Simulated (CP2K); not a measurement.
CP2K 2026.2, DFT, PBE, Gaussian and plane waves, DZVP-MOLOPT bases, GTH-PBE potentials: HfS2 (from the phase in space group 164, mp-985829), 3 atoms. Basis and mesh were picked for this test and aren't claimed converged.

| Item | Result |
|---|---|
| cell | 3.64, 3.64, 6.06 Å; 90, 90, 120° |
| task | scf |
| basis | S=DZVP-MOLOPT-SR-GTH-q6 Hf=DZVP-MOLOPT-SR-GTH-q12 |
| GLOBAL/RUN_TYPE | ENERGY_FORCE |
| GLOBAL/PRINT_LEVEL | LOW |
| QS/METHOD | GPW |
| QS/EPS_DEFAULT | 1e-12 |
| MGRID/CUTOFF | 400 Ry |
| MGRID/REL_CUTOFF | 50 Ry |
| SCF/SCF_GUESS | ATOMIC |
| SCF/EPS_SCF | 1e-06 |
| SCF/MAX_SCF | 150 |
| SCF/DIAGONALIZATION/ALGORITHM | STANDARD |
| SCF/ADDED_MOS | 6 |
| SCF/SMEAR/METHOD | FERMI_DIRAC |
| SCF/SMEAR/ELECTRONIC_TEMPERATURE | [K] 300 |
| KPOINTS/SCHEME | MONKHORST-PACK 4 4 4 |
| KPOINTS/GAMMA_CENTERED | T |
| GLOBAL/PREFERRED_DIAG_LIBRARY | ELPA (default) |
| MGRID/NGRIDS | 4 (default) |
| basis functions | 52 |

Settings of this run: SCF/MIXING/METHOD = BROYDEN_MIXING, SCF/MIXING/ALPHA = 0.4, SCF/MIXING/NBUFFER = 8, SCF/MIXING/BETA = 2.5, SCF/MIXING/NSKIP = 0; 2 ranks.

```
step       method  convergence  change of energy (Ha)
----  -----------  -----------  ---------------------
1     NoMix/Diag.   2.07450036              -6.99E+01
2     Broy./Diag.   0.03127697               8.98E-02
3     Broy./Diag.   0.17679737              -3.04E-02
4     Broy./Diag.   0.04031099              -1.44E-01
5     Broy./Diag.   0.03245577               6.27E-02
6     Broy./Diag.   0.00762171               2.88E-02
7     Broy./Diag.   0.00751209               6.96E-02
8     Broy./Diag.   0.00074179               2.15E-02
9     Broy./Diag.   0.00217662               1.29E-02
10    Broy./Diag.   0.00022477               2.60E-04
11    Broy./Diag.   0.00022521              -2.36E-03
12    Broy./Diag.   0.00012923              -1.42E-03
13    Broy./Diag.   0.00003922              -5.10E-04
14    Broy./Diag.   0.00006236              -2.26E-05
15    Broy./Diag.   0.00001134               2.43E-06
16    Broy./Diag.   0.00001520               5.26E-05
17    Broy./Diag.   0.00000666              -2.22E-05
18    Broy./Diag.   0.00000506              -1.17E-05
19    Broy./Diag.   0.00000261              -1.64E-06
20    Broy./Diag.   0.00000059               1.37E-06
```

It converged after 20 SCF steps.

Task: The cycle is slow. Which setting should be changed?

Result: Several could match; the one computed here: SCF/MIXING/BETA = 0.25 (11 SCF steps), all else kept. The other changes of this size gave: SCF/MIXING/BETA = 0.5 (default) (12); SCF/MIXING/BETA = 1 (13). The first change moves the result by: energy under 0.001 meV/atom, forces (largest component) 0.0026 meV/Å. Counts are of single runs.
